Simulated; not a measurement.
Consider a (110) superlattice of 3 layers of MgO and 15 of ZnO (both in the rock salt type), in-plane lattice that of ZnO; the cell holds Mg3O18Zn15 (ZnO held in this type, which need not be the stable form).

These are PBE (plane waves to 420 eV, PAW) values and carry that method's errors. Spin–orbit coupling is left out; PBE gaps are too small against experiment. Its k-point mesh 8×6×1, Fermi–Dirac width 0.01 eV.

**Question.** Predict its period and gap.

**Answer.** 
- period: 27.42 Å
- in-plane lattice vector: 3.062 Å
- strain of bulk MgO held on this lattice, in plane and along the normal: +1.80 %, then -0.65 %
- PBE gap of the superlattice over the mesh and listed points off it: 0.98 eV
